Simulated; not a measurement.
# Worked sum: formation energy of SiP2 (Pa-3) from the elements

Consider the formation energy of SiP2 (Pa-3) from the elements. Reaction: 2 P (black phosphorus) + Si (diamond) → SiP2 (Pa-3). The sign is products less reactants. The value is per atom of the solid.

SiP2 (Pa-3), 12 atoms in the cell. Conventional cell: a = 5.669 Å, b = 5.669 Å, c = 5.669 Å, α = 90.00°, β = 90.00°, γ = 90.00°.

Method: PAW, neutral cells at 0 K with nuclei at rest, on structures from PBE+D3(BJ). The program runs with its default PAW set. Other levels take these structures. The lattices are those relaxed with PBE+D3(BJ), so at other levels the solids can be strained, which adds to the spread. A dispersion term (D3(BJ), or D4 for r2SCAN) was computed beside these levels and is taken off wherever the name lacks it.

Total energies of the cells in eV, at zero smearing width. They compare only within one column; the weights balance every element.

```tsv
cell	atoms	weight	r2SCAN	PBEsol
SiP2 (Pa-3)	12	+1	-8631.24268	-8408.83334
P (black phosphorus)	4	−2	-3036.47913	-2960.14376
Si (diamond)	2	−2	-1278.13086	-1242.98375
```

r2SCAN: (-8631.24268) − 2 × (-3036.47913) − 2 × (-1278.13086) = -2.023 eV; dividing by 12 atoms gives -0.17 eV/atom.

PBEsol: (-8408.83334) − 2 × (-2960.14376) − 2 × (-1242.98375) = -2.578 eV; dividing by 12 atoms gives -0.21 eV/atom.

What follows from the r2SCAN value: A formula unit of SiP2 has 3 atoms, so it forms with -0.1686 × 3 = -0.506 eV, or -48.8 kJ/mol at 96.485 kJ/mol per eV.
